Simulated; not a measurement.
**Relaxed reversal path of wurtzite BN**

Climbing-image nudged elastic band at fixed cell from the polar structure to its inverse, PBEsol density-functional theory (plane waves, PAW). The cell was generated from a structure type, relaxed within its symmetry, and need not be the phase found at ambient conditions. The polar cell is repeated 2×1×1, so that parts of it can switch one after another.

| image | s (Å) | E (meV/atom) | gap on the k mesh (eV) |
|---|---|---|---|
| 0 | 0.00 | 0.0 | 5.01 |
| 1 | 0.25 | 93.4 | 4.55 |
| 2 | 0.50 | 234.5 | 3.30 |
| 3 | 0.74 | 281.6 | 3.34 |
| 4 | 1.09 | 172.3 | 4.14 |
| 5 | 1.43 | 231.5 | 3.73 |
| 6 | 1.78 | 268.9 | 4.40 |
| 7 | 2.12 | 152.8 | 3.74 |
| 8 | 2.46 | 0.0 | 5.01 |

The cell is clamped and the switching is periodic in it; halfway, reversed and unreversed strips one cell wide alternate, while wide domains, strain relief and fields are absent. Only the highest image climbs, so the top of the second hump can lie between images and above the value listed. Other reversal paths can lie lower, and the path does not show that the crystal can be switched.

The program is an electronic-structure code.
